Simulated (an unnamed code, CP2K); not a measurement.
A CP2K input for a self-consistent single point of Na3Tl (I4/mmm, 4 atoms in the cell) (DFT LDA (Pade form), GPW, DZVP-MOLOPT-SR-GTH basis, GTH-PADE potentials (GTH_POTENTIALS)):

```
&GLOBAL
  PROJECT scf
  RUN_TYPE ENERGY_FORCE
  PRINT_LEVEL MEDIUM
&END GLOBAL
&FORCE_EVAL
  METHOD Quickstep
  STRESS_TENSOR ANALYTICAL
  &DFT
    BASIS_SET_FILE_NAME BASIS_MOLOPT
    POTENTIAL_FILE_NAME GTH_POTENTIALS
    &QS
      METHOD GPW
      EPS_DEFAULT 1E-11
    &END QS
    &MGRID
      CUTOFF 950
      REL_CUTOFF 50
      NGRIDS 5
    &END MGRID
    &SCF
      SCF_GUESS ATOMIC
      EPS_SCF 1E-7
      MAX_SCF 100
      ADDED_MOS 8
      &DIAGONALIZATION
        ALGORITHM STANDARD
      &END DIAGONALIZATION
      &MIXING
        METHOD BROYDEN_MIXING
        ALPHA 0.2
        NBUFFER 8
      &END MIXING
      &SMEAR ON
        METHOD GAUSSIAN
        SIGMA [eV] 0.272
      &END SMEAR
    &END SCF
    &KPOINTS
      SCHEME MACDONALD 6 6 6 0.08333333333 0.08333333333 0.08333333333
    &END KPOINTS
    &XC
      &XC_FUNCTIONAL PADE
      &END XC_FUNCTIONAL
    &END XC
    &PRINT
      &MO
        EIGENVALUES T
        OCCUPATION_NUMBERS T
        NDIGITS 8
        FILENAME mo
        &EACH
          QS_SCF 0
        &END EACH
        ADD_LAST NUMERIC
      &END MO
      &MULLIKEN ON
      &END MULLIKEN
    &END PRINT
  &END DFT
  &SUBSYS
    &CELL
      ABC 6.14113300 6.14113289 6.14113312
      ALPHA_BETA_GAMMA 131.94647537 131.94647581 70.31357375
      PERIODIC XYZ
    &END CELL
    &COORD
      SCALED
      Na       0.75000000     0.25000000     0.50000000
      Na       0.25000000     0.75000000     0.50000000
      Na       0.50000000     0.50000000     0.00000000
      Tl       0.00000000     0.00000000     0.00000000
    &END COORD
    &KIND Na
      BASIS_SET DZVP-MOLOPT-SR-GTH
      POTENTIAL GTH-PADE-q9
    &END KIND
    &KIND Tl
      BASIS_SET DZVP-MOLOPT-SR-GTH
      POTENTIAL GTH-PADE-q13
    &END KIND
  &END SUBSYS
  &PRINT
    &FORCES ON
    &END FORCES
    &STRESS_TENSOR ON
    &END STRESS_TENSOR
  &END PRINT
&END FORCE_EVAL
```

Task: Write the same calculation as an input for the unnamed code.

Result: This is the input that was run; spellings and numerical settings could be chosen otherwise.

Unnamed-code input:
```yaml
# Na3Tl
crystal:
  lattice:
    - [-2.500444, 2.500444, 5.020864]
    - [2.500444, -2.500444, 5.020864]
    - [2.500444, 2.500444, -5.020864]
  atoms:
    - { symbol: Na, position_ang: [0.000000, 2.500444, 2.510432] }
    - { symbol: Na, position_ang: [2.500444, 0.000000, 2.510432] }
    - { symbol: Na, position_ang: [0.000000, 0.000000, 5.020864] }
    - { symbol: Tl, position_ang: [0.000000, 0.000000, 0.000000] }
kpoints:
  mp_grid: { grid: [6, 6, 6] }
hamiltonian:
  xc: lda
  pseudopotentials: { paw: { folder: ./paw }, kind: paw }
scf:
  occupations: { method: gaussian, width: 0.272 }
output:
  forces: true
  eigenvalues: true
  stress: true
```

Basis, cutoffs, solver keys and any potentials are the target program's own. This input uses DFT, LDA (PW92), plane waves, PAW files made with PBE. LDA parametrisations can differ slightly between programs. Both were run: pressure -1.95 GPa in CP2K and -1.82 in the unnamed code. The unnamed code's pressure is the one without its finite-basis correction.

On the unnamed code: the starting cell comes from a database of computed structures (which also holds hypothetical and non-ambient phases and stackings), without a prior relaxation at this level. Its lattice was rescaled by a random factor within 2.5 % of one.

On CP2K: the starting cell comes from a database of computed structures (which also holds hypothetical and non-ambient phases and stackings), without a prior relaxation at this level. Its lattice was rescaled by a random factor within 2.5 % of one. Values carry the incompleteness of an atom-centred basis.
